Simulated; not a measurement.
ZnTe (I-4m2), the program with PBEsol with spin-orbit coupling, rigid bands: Condition of this run: uniaxial stress zz = 2 GPa (compression positive) (the target of the relaxation). band gap 0.90 eV, N_c = 5.97e17 cm⁻³ and N_v = 3.44e18 cm⁻³ at 300 K, conductivity masses along x (a = (0.00, 3.09, 2.87) Å; b = (3.09, 0.00, 2.87) Å; c = (3.09, 3.09, 0.00) Å) of 0.0891 mₑ (electrons) and 0.429 mₑ (holes). Take k_BT = 0.02585 eV.

Q: A film of it is 5 nm thick, with its normal along the direction named. Estimate the confinement energies in an infinite well.

A: ħ²π²/(2m t²) = 0.376 eV·nm²/(m/mₑ × t²) gives 169 meV for electrons and 35.1 meV for holes, so the gap would widen to about 1.10 eV. Finite barriers and nonparabolic bands lower this, and with several valleys or bands the heaviest mass along the normal sets the lowest level, not this average.

Q: Find the intrinsic carrier density and the intrinsic Fermi level.

A: n_i = √(N_c N_v) exp(−E_g/2k_BT) = 1.43e18 × exp(−17.41) = 4.0e10 cm⁻³. The level lies (k_BT/2) ln(N_v/N_c) = 23 meV from mid-gap (positive towards the conduction band). Each 0.1 eV added to the gap lowers n_i by a factor of 6.9.

Q: What thermal injection velocity √(2k_BT/πm) limits a ballistic channel along the direction named?

A: 1.80e7 cm/s for electrons and 8.21e6 cm/s for holes, a ratio of √(m_h/m_e) = 2.19, for dilute carriers.

Rigid, parabolic bands with the computed gap; masses take one relaxation time for all states.
